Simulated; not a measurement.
**K under a change: K → Sc**

The parent structure is K in the bcc (W type) structure (space group Im-3m, No. 229; a = 5.212 Å).

The change: Sc takes the place of K on all its sites, then cell and atoms are relaxed.

All numbers come from PBEsol/PAW, no spin-orbit coupling. Settings: 18×18×18 k-points, 0.05 eV Fermi–Dirac smearing, for the changed cell.

| quantity | base | changed | shift |
|---|---|---|---|
| density | 0.92 g/cm³ | 3.13 g/cm³ | +2.21 g/cm³ |
| lattice parameter a | 5.212 Å | 3.628 Å | -1.5847 Å |
| space group | Im-3m (No. 229) | Im-3m (No. 229) | – |
| band gap | zero | zero | – |

Final structure:

```yaml
crystal:
  lattice:
    - [-1.81383, 1.81383, 1.81383]
    - [1.81383, -1.81383, 1.81383]
    - [1.81383, 1.81383, -1.81383]
  atoms:
    - { symbol: Sc, position: [0.00000, 0.00000, 0.00000] }
```

Cost of the whole job for the changed cell (relaxation, final SCF and bands): roughly 28 core-seconds.

Whether these cells are dynamically stable was not tested. Scandium is hcp at room temperature; bcc is its high-temperature form, relaxed here as a static lattice. The final runs are not spin-polarised. Sc has a high density of states at the Fermi level and may be magnetic at this level.
